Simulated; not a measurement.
System: K₂SO₄ (Pnma, No. 62). Method: BLYP (PAW).

Input:

Input:
```yaml
crystal:
  lattice:
    - [6.0217405711, 0.0, 0.0]
    - [0.0, 7.7290989486, 0.0]
    - [0.0, 0.0, 10.450554241]
  atoms:
    - { symbol: K, position: [0.25, 0.6781675106, 0.5786363594] }
    - { symbol: K, position: [0.75, 0.3218324894, 0.4213636406] }
    - { symbol: K, position: [0.75, 0.8218324894, 0.0786363594] }
    - { symbol: K, position: [0.25, 0.1781675106, 0.9213636406] }
    - { symbol: K, position: [0.25, 1.0040137009, 0.2950933482] }
    - { symbol: K, position: [0.75, -0.0040137009, 0.7049066518] }
    - { symbol: K, position: [0.75, 0.4959862991, 0.7950933482] }
    - { symbol: K, position: [0.25, 0.5040137009, 0.2049066518] }
    - { symbol: S, position: [0.25, 0.2262602026, 0.5856672004] }
    - { symbol: S, position: [0.75, 0.7737397974, 0.4143327996] }
    - { symbol: S, position: [0.75, 0.2737397974, 0.0856672004] }
    - { symbol: S, position: [0.25, 0.7262602026, 0.9143327996] }
    - { symbol: O, position: [0.25, 0.0326906037, 0.5703832075] }
    - { symbol: O, position: [0.75, 0.9673093963, 0.4296167925] }
    - { symbol: O, position: [0.75, 0.4673093963, 0.0703832075] }
    - { symbol: O, position: [0.25, 0.5326906037, 0.9296167925] }
    - { symbol: O, position: [0.25, 0.3134169351, 0.4547726983] }
    - { symbol: O, position: [0.75, 0.6865830649, 0.5452273017] }
    - { symbol: O, position: [0.75, 0.1865830649, 0.9547726983] }
    - { symbol: O, position: [0.25, 0.8134169351, 0.0452273017] }
    - { symbol: O, position: [0.0440232985, 0.2827844746, 0.6584620657] }
    - { symbol: O, position: [0.4559767015, 0.2827844746, 0.6584620657] }
    - { symbol: O, position: [0.5440232985, 0.7172155254, 0.3415379343] }
    - { symbol: O, position: [0.5440232985, 0.2172155254, 0.1584620657] }
    - { symbol: O, position: [0.4559767015, 0.7827844746, 0.8415379343] }
    - { symbol: O, position: [0.0440232985, 0.7827844746, 0.8415379343] }
    - { symbol: O, position: [0.9559767015, 0.2172155254, 0.1584620657] }
    - { symbol: O, position: [0.9559767015, 0.7172155254, 0.3415379343] }
basis:
  ecutwfc: 520
  ecutrho_ratio: 4
  xc_grid: 2
kpoints:
  mp_grid: { grid: [6, 6, 4] }
hamiltonian:
  xc: blyp
  dispersion: none
  pseudopotentials: { kind: paw }
scf:
  occupations: { method: fermi_dirac, width: 0.01 }
output:
  forces: true
  stress: true
  eigenvalues: true
relax:
  f_tol: 0.004
  escape_saddle: false
  max_steps: 80
  cell: { stress_tol: 0.02, fix: [volume] }
```

The run printed, among other lines:

```
Relaxation: its limit of steps is 80 (relax.max_steps)
Crystal: 28 atoms, lattice volume = 486.396 Å³
Basis set: ecut = 520 eV, 13137 PW (Γ), exchange–correlation on 90×120×160 points (8 copies of the dense FFT grid, shifted against one another)
Bands: 124, of which v1, the nominal top of the filled ones, is band 96 counted from 1 (95 counted from 0)
Symmetry: 8 space group operations
Space group: Pnma (ITA 62), of the structure as read, at distance tolerance 7.9e-5 Å
k-points: 48 of 144
Functional: x = b88, c = lyp
SCF iter   1: F=—  HF=-25096.076111 eV  |F-HF|=—  |Δ(HF+E_count)|=         —  Δρ=1.28e-2  dr2=5.37e-1
SCF iter   2: F=—  HF=-25095.877684 eV  |F-HF|=—  |Δ(HF+E_count)|=   1.98e-1  Δρ=3.10e-3  dr2=3.03e-2
  ...
SCF 1 converged in 8 iterations: F = -25095.868978 eV  dr2 = 1.97e-8
Crystal: 28 atoms, lattice volume = 486.396 Å³
Initial density: handed on by an earlier stage of this run
SCF 2 converged in 6 iterations: F = -25095.888916 eV  dr2 = 6.01e-7
  ...
  atom   6  K      0.00000000    -0.00003699    -0.00082148
  atom   7  K      0.00000000    -0.00003699     0.00082148
  atom   8  K      0.00000000     0.00003699    -0.00082148
  atom   9  S      0.00000000    -0.00175175    -0.00292753
  atom  10  S      0.00000000     0.00175175     0.00292753
  atom  11  S      0.00000000     0.00175175    -0.00292753
  atom  12  S     -0.00000000    -0.00175175     0.00292753
  atom  13  O     -0.00000000     0.00201167     0.00156081
  atom  14  O      0.00000000    -0.00201167    -0.00156081
  atom  15  O      0.00000000    -0.00201167     0.00156081
  atom  16  O     -0.00000000     0.00201167    -0.00156081
  atom  17  O      0.00000000     0.00054422     0.00294101
  atom  18  O      0.00000000    -0.00054422    -0.00294101
  atom  19  O      0.00000000    -0.00054422     0.00294101
  atom  20  O      0.00000000     0.00054422    -0.00294101
  atom  21  O      0.00007850    -0.00026194    -0.00115580
  atom  22  O     -0.00007850    -0.00026194    -0.00115580
  atom  23  O      0.00007850     0.00026194     0.00115580
  atom  24  O      0.00007850     0.00026194    -0.00115580
  atom  25  O     -0.00007850    -0.00026194     0.00115580
  atom  26  O      0.00007850    -0.00026194     0.00115580
  atom  27  O     -0.00007850     0.00026194    -0.00115580
  atom  28  O     -0.00007850     0.00026194     0.00115580
--- Stress (GPa, compression-positive) ---
       -0.363698       0.000000       0.000000
        0.000000      -0.365097       0.000000
        0.000000       0.000000      -0.372605
  P = ⅓ Tr σ = -0.3671 GPa (-3.671 kbar)
```

The cell is one volume of an energy–volume scan, off the minimum.

The PAW data were made under PBE.

Note: the cell is over a tenth larger than the published one: the level's own overestimate first of all, though another phase or state, or a fault of the published cell, is possible. Note: the relaxation could not lower the start's symmetry, so the cell can be a saddle point above a distorted one.

The program is a code for electronic structure.
